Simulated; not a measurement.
Take W$_{2}$C (space group P-3m1, No. 164; a = 3.009 Å, c = 4.623 Å) as the base.

The other end (x = 1) is PbW₂ (space group P-3m1, No. 164; a hypothetical phase, not in the database extracts checked): 19.19 Å³/atom, gap zero; this end may not be an ambient phase.

All numbers come from PBEsol-D3(BJ) (PAW; 420 eV plane waves; scalar-relativistic without spin-orbit coupling).

Before the change:

- Shortest interatomic distance: 2.101 Å
- Band gap: zero

It is then changed as follows: a fraction x = 0.5 of the C sites is given to Pb, ordered in a cell of 6 atoms (starting symmetry P-3m1) and fully relaxed.

Tabulated Pauling electronegativity and covalent radius: C 2.55, 0.76 Å; Pb 2.33, 1.46 Å.

Starting cell:

```yaml
crystal:
  lattice:
    - [-1.63942, -2.83956, 0.00000]
    - [-1.63942, 2.83956, 0.00000]
    - [0.00000, 0.00000, -10.07565]
  atoms:
    - { symbol: Pb, position: [0.00000, 0.00000, 0.00000] }
    - { symbol: C, position: [0.00000, 0.00000, 0.50000] }
    - { symbol: W, position: [0.66667, 0.33333, 0.87225] }
    - { symbol: W, position: [0.66667, 0.33333, 0.37225] }
    - { symbol: W, position: [0.33333, 0.66667, 0.62775] }
    - { symbol: W, position: [0.33333, 0.66667, 0.12775] }
```

Task: What does the calculation give for the shortest interatomic distance after the change?

Result: The shortest interatomic distance goes up by 0.003 Å to 2.104 Å.

Task: Estimate the effect on the mixing energy.

Result: The mixing energy comes out as +0.03 eV/atom (to 0.01 eV only: unlike meshes or grids) (against an end that may be hypothetical).

Task: What does the calculation give for the deviation of the volume from the linear after the change?

Result: The deviation of the volume from the linear (Vegard-type) interpolation comes out as -4.7 %.

Task: Estimate the effect on the band gap.

Result: The band gap remains zero.

These are small ordered cells, not random alloys; other orderings at the same x differ. Whether these cells are dynamically stable was not tested. The final runs are not spin-polarised. PbW2 changed shape or symmetry markedly on relaxing and may have left the parent's structure type. The D3 term's C6 switches between coordination references near this geometry, which can add small steps to energies.
